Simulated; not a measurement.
The reference is BN in the h-BN type structure (space group P6_3/mmc, No. 194; a = 2.501 Å, c = 6.526 Å).

The change: the layers are restacked (one layer a cell, next layer shifted by [1/3, 1/3], start R3m, shifts in units of in-plane vectors 60° apart) and relaxed.

Levels (PAW): r2SCAN+rVV10 (500 eV, no spin-orbit coupling); HSE06 (420 eV, scalar-relativistic without spin-orbit coupling).

The geometry is relaxed with r2SCAN+rVV10.

| Property | Value |
|---|---|
| r2SCAN+rVV10 band gap | 4.63 eV |

Task: Predict the band gap from HSE06.

Result: The band gap rises by 0.78 eV to 5.41 eV.

The other levels were not relaxed again; they use the same geometry. HSE06 gaps are upper bounds (no full band path). Relaxations can't break the symmetry they start with, and stability was not tested.
